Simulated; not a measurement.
On AlAs-zb (001, As face) the hole barrier is 0.60 eV under Sn (001) and 1.30 eV under Ir (001).

Plane-wave PAW runs of the program at PBE, 420 eV, without spin–orbit coupling and spin-polarised for magnetic metals alone: periodic stacks cut from bulk faces, the metal strained to the host, one local minimum each, barriers from the potential line-up.

Question: By thermionic emission alone, how do the saturation currents of the two p-type contacts compare at 300 K (kT = 25.85 meV)?

Answer: J0 = A* T² exp(−φ/kT) with one A* for the host, so the ratio is exp[(1.30 − 0.60) / 0.02585] = exp(27.1), about 10^11.8 in favour of Sn. An error of 0.1 eV in either barrier moves this by a factor of about 50, and tunnelling and image lowering are left out.
